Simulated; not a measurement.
Consider a 16-atom cell of Pb(Se,Te) started in the rock salt structure, site fractions Se 0.500, Te 0.500, short-range order -0.17 in the first shell of the mixed sites (0 is random, a negative value favours unlike neighbours), space group Imma at the end, an ordered arrangement that its symmetry holds. Its start:

```xyz
16
Lattice="0.0000 6.3901 6.3901 6.3919 -0.0001 6.3903 6.3919 6.3903 -0.0001" Properties=species:S:1:pos:R:3 pbc="T T T"
Pb     0.0000    -0.1059    -0.1059
Pb     3.3000     3.1951    -0.0001
Pb     3.3000    -0.0001     3.1951
Pb     6.3919     3.0957     3.0957
Pb     0.0000     3.2945     3.2945
Pb     3.0919     6.3902     3.1950
Pb     3.0919     3.1950     6.3902
Pb     6.3919     6.4961     6.4961
Se     3.1959     3.1951     3.1951
Te     6.3919     6.3902     3.1950
Te     6.3919     3.1950     6.3902
Te     9.5878     6.3901     6.3901
Te     3.1959     6.3901     6.3901
Se     6.3919     9.5853     6.3901
Se     6.3919     6.3901     9.5853
Se     9.5878     9.5852     9.5852
```

The mixing enthalpy is taken against the end members in the rock salt type, relaxed in the same cell and mesh.

All values below come from PBE (plane waves to 420 eV, PAW). No spin–orbit coupling; with elements this heavy it can move edges by tenths of an eV. Its k-point mesh 4×4×4, Fermi–Dirac width 0.01 eV.

| end member | weight | volume per atom (Å³) | PBE gap (eV) |
|---|---|---|---|
| PbSe | 0.500 | 30.12 | 0.44 |
| PbTe | 0.500 | 35.51 | 0.83 |

Task: Predict the alloy's volume, bond lengths, mixing enthalpy and gap.

Result: The volume per atom comes out as 32.78 Å³. The Pb–Se bonds is 3.167 Å on average, from 3.129 to 3.201 (24). The Pb–Te bonds is 3.235 Å on average, from 3.201 to 3.274 (24). The mixing enthalpy per site of the mixed sublattice is 39 meV, the departure of the mean lattice parameter from Vegard's line is under 0.15 %, inside the noise of the relaxations and the PBE gap over the mesh and listed points off it comes out as 0.26 eV.
